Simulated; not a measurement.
# A computed series for GaN: pressure series

The parent structure is GaN in the rock salt structure (space group Fm-3m, No. 225; a = 4.219 Å; a model cell).

Cell and atoms are relaxed at each pressure.

Method: DFT with PBEsol, PAW potentials and a 420 eV plane-wave cutoff, no spin-orbit coupling.

```json
[
 {"change": "base", "electron mass": "0.47 mₑ along k, 0.18 mₑ across (at X)", "smallest direct gap": "2.80 eV", "lattice parameter a": "4.219 Å", "band gap": "0.54 eV"},
 {"change": "pressure −2 GPa", "electron mass": "0.45 mₑ along k, 0.17 mₑ across (at X)", "smallest direct gap": "2.69 eV", "lattice parameter a": "4.232 Å", "band gap": "0.49 eV"},
 {"change": "pressure −1 GPa", "electron mass": "0.47 mₑ along k, 0.18 mₑ across (at X)", "smallest direct gap": "2.75 eV", "lattice parameter a": "4.226 Å", "band gap": "0.51 eV"},
 {"change": "pressure 0.3 GPa", "electron mass": "0.47 mₑ along k, 0.18 mₑ across (at X)", "smallest direct gap": "2.82 eV", "lattice parameter a": "4.218 Å", "band gap": "0.55 eV"},
 {"change": "pressure 0.7 GPa", "electron mass": "0.47 mₑ along k, 0.18 mₑ across (at X)", "smallest direct gap": "2.84 eV", "lattice parameter a": "4.215 Å", "band gap": "0.56 eV"},
 {"change": "pressure 1.5 GPa", "electron mass": "0.47 mₑ along k, 0.18 mₑ across (at X)", "smallest direct gap": "2.88 eV", "lattice parameter a": "4.211 Å", "band gap": "0.58 eV"},
 {"change": "pressure 3 GPa", "electron mass": "0.47 mₑ along k, 0.18 mₑ across (at X)", "smallest direct gap": "2.96 eV", "lattice parameter a": "4.202 Å", "band gap": "0.62 eV"},
 {"change": "pressure 5 GPa", "electron mass": "0.46 mₑ along k, 0.18 mₑ across (at X)", "smallest direct gap": "3.07 eV", "lattice parameter a": "4.191 Å", "band gap": "0.67 eV"},
 {"change": "pressure 7.5 GPa", "electron mass": "0.48 mₑ along k, 0.19 mₑ across (at X)", "smallest direct gap": "3.19 eV", "lattice parameter a": "4.177 Å", "band gap": "0.73 eV"}
]
```

Load acts through the strain it causes; cell and atoms are relaxed under it. Masses are band curvatures over ±0.01 Å⁻¹ around the edge. Along k means along the line from Γ to the band edge. No phonon test of stability was made. Competing high-pressure phases were not computed. The base started in Pnma and relaxed to Fm-3m at this level. This is not the structure that GaN has at room temperature and ambient pressure.
